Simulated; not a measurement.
CdSe, response to strain

Base system: CdSe in the zinc blende structure (space group F-43m, No. 216; a = 6.1964 Å). Axes: x, y, z lie along the cube axes.

Strains are applied to the cell and any free atomic positions relax.

Method: plane-wave PAW DFT at the PBE level (unnamed code 420 eV), scalar-relativistic without spin-orbit coupling.

Notes on the quantities. pressure: mean of the normal stresses, compression positive; energy relative to the base: free energy F.

```json
[
 {"variant": "base", "electron mass": "0.052 mₑ (at Γ)", "pressure": "-0.01 GPa", "energy relative to the base": "0 meV/atom", "band gap": "0.49 eV", "volume per atom": "29.74 Å³"},
 {"variant": "uniaxial strain ε_zz = −3.00 %", "electron mass": "0.053 mₑ along z, 0.058 mₑ across (at Γ)", "pressure": "1.43 GPa", "energy relative to the base": "+4.8 meV/atom", "band gap": "0.50 eV", "volume per atom": "28.85 Å³"},
 {"variant": "uniaxial strain ε_zz = −2.50 %", "electron mass": "0.053 mₑ along z, 0.057 mₑ across (at Γ)", "pressure": "1.18 GPa", "energy relative to the base": "+3.3 meV/atom", "band gap": "0.50 eV", "volume per atom": "29.00 Å³"},
 {"variant": "uniaxial strain ε_zz = −2.00 %", "electron mass": "0.052 mₑ along z, 0.056 mₑ across (at Γ)", "pressure": "0.93 GPa", "energy relative to the base": "+2.1 meV/atom", "band gap": "0.50 eV", "volume per atom": "29.14 Å³"},
 {"variant": "uniaxial strain ε_zz = −1.50 %", "electron mass": "(withheld)", "pressure": "(withheld)", "energy relative to the base": "(withheld)", "band gap": "0.50 eV", "volume per atom": "29.29 Å³"},
 {"variant": "uniaxial strain ε_zz = −1.00 %", "electron mass": "0.054 mₑ (at Γ)", "pressure": "0.45 GPa", "energy relative to the base": "+0.5 meV/atom", "band gap": "0.50 eV", "volume per atom": "29.44 Å³"},
 {"variant": "uniaxial strain ε_zz = −0.50 %", "electron mass": "0.053 mₑ (at Γ)", "pressure": "0.22 GPa", "energy relative to the base": "+0.1 meV/atom", "band gap": "0.49 eV", "volume per atom": "29.59 Å³"},
 {"variant": "uniaxial strain ε_zz = +0.50 %", "electron mass": "0.051 mₑ (at Γ)", "pressure": "-0.23 GPa", "energy relative to the base": "+0.1 meV/atom", "band gap": "0.48 eV", "volume per atom": "29.89 Å³"},
 {"variant": "uniaxial strain ε_zz = +2.50 %", "electron mass": "0.051 mₑ along z, 0.046 mₑ across (at Γ)", "pressure": "-1.06 GPa", "energy relative to the base": "+3.3 meV/atom", "band gap": "0.42 eV", "volume per atom": "30.48 Å³"},
 {"variant": "uniaxial strain ε_zz = +3.00 %", "electron mass": "0.051 mₑ along z, 0.045 mₑ across (at Γ)", "pressure": "-1.26 GPa", "energy relative to the base": "+4.7 meV/atom", "band gap": "0.40 eV", "volume per atom": "30.63 Å³"}
]
```

### Question
Complete the table.

### Answer

- uniaxial strain ε_zz = −1.50 %, electron mass: 0.052 mₑ along z, 0.055 mₑ across (at Γ)
- uniaxial strain ε_zz = −1.50 %, pressure: 0.69 GPa
- uniaxial strain ε_zz = −1.50 %, energy relative to the base: +1.2 meV/atom

Effective masses come from finite differences of ±0.01 Å⁻¹. Whether these cells are dynamically stable was not tested.
